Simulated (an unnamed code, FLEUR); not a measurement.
An unnamed-code input for a self-consistent single point of YbZn (Pm-3m, 2 atoms in the cell) (DFT, LDA (PW92), plane waves, PAW files made with PBE):

Unnamed-code input:
```yaml
crystal:
  lattice:
    - [3.611770, 0.000000, 0.000000]
    - [0.000000, 3.611770, 0.000000]
    - [0.000000, 0.000000, 3.611770]
  atoms:
    - { symbol: Yb, position: [0.000000, 0.000000, 0.000000] }
    - { symbol: Zn, position: [0.500000, 0.500000, 0.500000] }
kpoints:
  mp_grid: { grid: [12, 12, 12] }
hamiltonian:
  xc: lda
  pseudopotentials: { paw: { folder: ./paw }, kind: paw }
scf:
  occupations: { method: fermi_dirac, width: 0.1 }
output:
  forces: true
  eigenvalues: true
  stress: true
```

Give the FLEUR input for the same structure, mesh, smearing and functional.

One input that does it (others would too):

Input of the input generator:

```
YbZn crystal
&input film=f /
6.8252561251 0.0000000000 0.0000000000
0.0000000000 6.8252561251 0.0000000000
0.0000000000 0.0000000000 6.8252561251
1.0
1.0 1.0 1.0

2
70 0.0000000000 0.0000000000 0.0000000000
30 0.5000000000 0.5000000000 0.5000000000

&comp jspins=1 /
&exco xctyp='pz' /
&kpt div1=12 div2=12 div3=12 gamma=t /
&end /
```

```xml
<?xml version="1.0" encoding="UTF-8" standalone="no"?>
<fleurInput fleurInputVersion="0.39">
   <comment>
      YbZn crystal                                                                                        
   </comment>
   <calculationSetup>
      <cutoffs Kmax="3.8" Gmax="15.2" GmaxXC="15.2" numbands="0"/>
      <scfLoop itmax="60" minDistance="0.00001" maxIterBroyd="15" imix="Anderson" alpha="0.05" precondParam="0.0" spinf="2.0"/>
      <coreElectrons ctail="T" frcor="F" kcrel="0" coretail_lmax="0"/>
      <xcFunctional name="pz" relativisticCorrections="F"/>
      <magnetism jspins="1"/>
      <soc l_soc="F" theta="0.0" phi="0.0" spav="F"/>
      <expertModes spex="0" secvar="F"/>
      <geometryOptimization l_f="T" forcealpha="1.0" forcemix="BFGS" epsdisp="0.00001" epsforce="0.00001"/>
      <ldaU l_linMix="F" mixParam="0.05" spinf="1.0"/>
   </calculationSetup>
   <cell>
      <bzIntegration valenceElectrons="36.0" mode="hist" fermiSmearingEnergy="0.00367493">
         <kPointListSelection listName="default-1"/>
         <!-- k-points included here -->
         <xi:include xmlns:xi="http://www.w3.org/2001/XInclude" href="kpts.xml"> </xi:include>
      </bzIntegration>
      <!-- symmetry operations included here -->
      <xi:include xmlns:xi="http://www.w3.org/2001/XInclude" href="sym.xml"> </xi:include>
      <bulkLattice scale="1.0">
         <bravaisMatrix>
            <row-1>    6.8252561251000001     0.0000000000000000     0.0000000000000000</row-1>
            <row-2>    0.0000000000000000     6.8252561251000001     0.0000000000000000</row-2>
            <row-3>    0.0000000000000000     0.0000000000000000     6.8252561251000001</row-3>
         </bravaisMatrix>
      </bulkLattice>
   </cell>
   <atomSpecies>
      <species name="Ytterbium (Yb)" element="Yb" atomicNumber="70">
         <mtSphere radius="2.68" gridPoints="925" logIncrement="0.014"/>
         <atomicCutoffs lmax="10" lnonsphr="8"/>
         <electronConfig flipSpins="F">
            <coreConfig>(1s1/2) (2s1/2) (2p1/2) (2p3/2) (3s1/2) (3p1/2) (3p3/2) (4s1/2) (3d3/2) (3d5/2) (4p1/2) (4p3/2) (4d3/2) (4d5/2)</coreConfig>
            <valenceConfig>(5s1/2) (5p1/2) (5p3/2) (6s1/2) (4f5/2) (4f7/2)</valenceConfig>
         </electronConfig>
         <energyParameters s="6" p="6" d="5" f="4"/>
         <lo type="SCLO" l="0" n="5" eDeriv="0"/>
         <lo type="SCLO" l="1" n="5" eDeriv="0"/>
      </species>
      <species name="Zinc (Zn)" element="Zn" atomicNumber="30">
         <mtSphere radius="2.68" gridPoints="925" logIncrement="0.014"/>
         <atomicCutoffs lmax="10" lnonsphr="8"/>
         <electronConfig flipSpins="F">
            <coreConfig>(1s1/2) (2s1/2) (2p1/2) (2p3/2) (3s1/2) (3p1/2) (3p3/2)</coreConfig>
            <valenceConfig>(4s1/2) (3d3/2) (3d5/2)</valenceConfig>
         </electronConfig>
         <energyParameters s="4" p="4" d="3" f="4"/>
         <lo type="HELO" l="2" n="4" eDeriv="0"/>
      </species>
   </atomSpecies>
   <atomGroups>
      <atomGroup species="Ytterbium (Yb)">
         <relPos label="                   1">.0000000000 .0000000000 .0000000000</relPos>
         <force calculate="T" relaxXYZ="TTT"/>
      </atomGroup>
      <atomGroup species="Zinc (Zn)">
         <relPos label="                   2">1.000/2.000 1.000/2.000 1.000/2.000</relPos>
         <force calculate="T" relaxXYZ="TTT"/>
      </atomGroup>
   </atomGroups>
   <output dos="F" band="F" slice="F">
      <checks vchk="F" cdinf="F"/>
      <bandDOS minEnergy="-.5*Htr" maxEnergy="0.5*Htr" sigma="0.015" storeEVData="T"/>
      <vacuumDOS vacdos="F" integ="F" star="F" nstars="0" locx1="0.0" locy1="0.0" locx2="0.0" locy2="0.0" nstm="0" tworkf="0.0"/>
      <unfoldingBand unfoldBand="F" supercellX="1" supercellY="1" supercellZ="1"/>
      <plotting iplot="0" polar="F">
         <plot TwoD="T" vec1="  1.0  0.0  0.0" vec2="  0.0  1.0  0.0" vec3="  0.0  0.0  1.0" zero="  0.0  0.0  0.0" file="plot"/>
      </plotting>
      <chargeDensitySlicing numkpt="0" minEigenval="0.0" maxEigenval="0.0" nnne="0" pallst="F"/>
      <specialOutput eonly="F"/>
      <magneticCircularDichroism mcd="F" energyLo="-10.0" energyUp="0.0"/>
   </output>
  <!-- We include the file relax.xml here to enable relaxations (see documentation) -->
  <xi:include xmlns:xi="http://www.w3.org/2001/XInclude" href="relax.xml"> <xi:fallback/> </xi:include>
</fleurInput>
```

Basis, cutoffs, solver keys and any potentials are the target program's own. This input uses DFT, LDA (Perdew-Zunger), all-electron FLAPW (FLEUR), scalar-relativistic valence. LDA parametrisations can differ slightly between programs.

The starting cell comes from a database of computed structures (which also holds hypothetical and non-ambient phases and stackings), without a prior relaxation at this level.
